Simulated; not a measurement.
We look at the formation energy of the neutral 3 O_N + V_Al in AlN (wurtzite, P6₃mc). Reaction: 47 AlN (wurtzite) + 3/2 O2 (gas) → cell A + N2 (gas).

Cell A: a supercell of 96 sites of AlN (wurtzite, P6₃mc) with one empty Al site amid 3 O and 1 N; O on a N site (3 Al at 1.84 Å); two times O on a N site (3 Al at 1.83 Å); the closest two of these centres are 2.2 Å apart, the farthest 3.6 Å; spin state with PBE: run without spin, k-point mesh 4×2×2.
```
CELL_PARAMETERS angstrom
      6.26042     0.00000     0.00000
      0.00000    10.84337     0.00000
      0.00000     0.00000    15.05411
ATOMIC_POSITIONS crystal
  Al 0.25000 0.08343 0.16639
  Al 0.99961 0.16622 0.33319
  N  0.25000 0.08339 0.29385
  N  0.00013 0.16660 0.12716
  Al 0.25000 0.08222 0.49977
  Al 0.00036 0.16705 0.66632
  N  0.25000 0.08254 0.62656
  N  0.99892 0.16584 0.46021
  Al 0.25000 0.08331 0.83275
  Al 0.99998 0.16666 0.99964
  N  0.25000 0.08348 0.96028
  N  0.99976 0.16665 0.79344
  Al 0.75000 0.08333 0.16622
  Al 0.50039 0.16622 0.33319
  N  0.75000 0.08335 0.29334
  N  0.49987 0.16660 0.12716
  Al 0.75000 0.08299 0.50059
  Al 0.49964 0.16705 0.66632
  N  0.75000 0.08325 0.62726
  N  0.50108 0.16584 0.46021
  Al 0.75000 0.08339 0.83281
  Al 0.50002 0.16666 0.99964
  N  0.75000 0.08338 0.96041
  N  0.50025 0.16665 0.79344
  Al 0.49978 0.33319 0.16604
  Al 0.25000 0.41506 0.33264
  N  0.50004 0.33339 0.29378
  N  0.25000 0.41716 0.12749
  Al 0.50089 0.33238 0.49992
  Al 0.25000 0.42062 0.66697
  N  0.49908 0.33383 0.62540
  O  0.25000 0.39278 0.45365
  Al 0.50016 0.33323 0.83348
  Al 0.25000 0.41755 0.99885
  N  0.50072 0.33318 0.96105
  N  0.25000 0.41334 0.79537
  Al 0.25000 0.58328 0.16753
  Al 0.99856 0.66754 0.33288
  N  0.25000 0.58307 0.29777
  N  0.00097 0.66645 0.12769
  Al 0.00497 0.66493 0.66718
  N  0.25000 0.58356 0.63993
  O  0.96872 0.67790 0.45407
  Al 0.25000 0.58336 0.82838
  Al 0.00146 0.66625 0.99917
  N  0.25000 0.58335 0.95895
  N  0.99564 0.66821 0.79561
  Al 0.00022 0.33319 0.16604
  Al 0.75000 0.41676 0.33159
  N  0.99996 0.33339 0.29378
  N  0.75000 0.41649 0.12781
  Al 0.99911 0.33238 0.49992
  Al 0.75000 0.41846 0.66551
  N  0.00092 0.33383 0.62540
  N  0.75000 0.42010 0.45903
  Al 0.99984 0.33323 0.83348
  Al 0.75000 0.41648 0.00034
  N  0.99928 0.33318 0.96105
  N  0.75000 0.41712 0.79305
  Al 0.75000 0.58346 0.16585
  Al 0.50144 0.66754 0.33288
  N  0.75000 0.58344 0.29379
  N  0.49903 0.66645 0.12769
  Al 0.75000 0.58527 0.50025
  Al 0.49503 0.66493 0.66718
  N  0.75000 0.58553 0.62466
  O  0.53128 0.67790 0.45407
  Al 0.75000 0.58402 0.83445
  Al 0.49854 0.66625 0.99917
  N  0.75000 0.58284 0.96199
  N  0.50436 0.66821 0.79561
  Al 0.49992 0.83341 0.16611
  Al 0.25000 0.91661 0.33239
  N  0.49984 0.83322 0.29366
  N  0.25000 0.91692 0.12740
  Al 0.50133 0.83377 0.50023
  Al 0.25000 0.91509 0.66624
  N  0.50068 0.83246 0.62581
  N  0.25000 0.91322 0.45950
  Al 0.50083 0.83331 0.83376
  Al 0.25000 0.91698 0.99992
  N  0.49994 0.83383 0.96126
  N  0.25000 0.91636 0.79352
  Al 0.00008 0.83341 0.16611
  Al 0.75000 0.91701 0.33327
  N  0.00016 0.83322 0.29366
  N  0.75000 0.91667 0.12736
  Al 0.99867 0.83377 0.50023
  Al 0.75000 0.91576 0.66656
  N  0.99932 0.83246 0.62581
  N  0.75000 0.91785 0.46024
  Al 0.99917 0.83331 0.83376
  Al 0.75000 0.91681 0.99996
  N  0.00006 0.83383 0.96126
  N  0.75000 0.91722 0.79367
```

Reference: AlN (wurtzite, P6₃mc), 96 atoms in the cell, the relaxed perfect crystal repeated, atoms not moved again, k-point mesh 4×2×2 on the run's own vectors.

Reference: an isolated N2 molecule (singlet) in a box of 11 × 11 × 13 Å.

Reference: an isolated O2 molecule (triplet) in a box of 11 × 11 × 13 Å.

Computed with an electronic-structure code (plane waves, PAW), the program's default PAW set, cutoff 420 eV. The structures are at rest with PBE, within the held lattices; other levels are single points on them. HSE06 runs on coarser k-point meshes, mended by the PBE difference between the two meshes. Neutral cells; Fermi-Dirac smearing of at most 0.05 eV in the solids, energies taken to zero width. The lattices are those relaxed with PBE, so at other levels the solids can be strained, which adds to the spread. Larger cells are relaxed from a start prepared with the learned potential CHGNet, on a coarser mesh till forces fall under 0.03 eV/Å, which some starts already meet. A dispersion term (D3(BJ), or D4 for r2SCAN) was computed beside these levels and is taken off wherever the name lacks it. The PAW files were made for PBE and serve at the other functionals too. Space groups of crystals are read within 0.01 Å. No zero-point or thermal terms. The structures are the rest points that the relaxations reached, not proven lowest. Values are for these cell sizes. Mesh and cell size may move defect energies by 0.1 eV or more. The value holds for the reservoirs listed; other chemical potentials shift it. Cell A has symmetry Pm within 0.02 Å and got no random move, so less symmetric positions, which may lie lower, weren't tried.

Task: Estimate the value that PBE returns for this input.

Result: -8.19 eV, for 47 AlN (wurtzite) + 3/2 O2 (gas) → cell A + N2 (gas).

Task: List the value at the remaining levels and say how far they part.

Result: 
| Functional | value (eV) | less PBE |
|---|---|---|
| HSE06 | -8.25 | -0.06 |

The levels shown span 0.06 eV, from HSE06 (-8.25) to PBE (-8.19).

The program is a code for electronic structure.
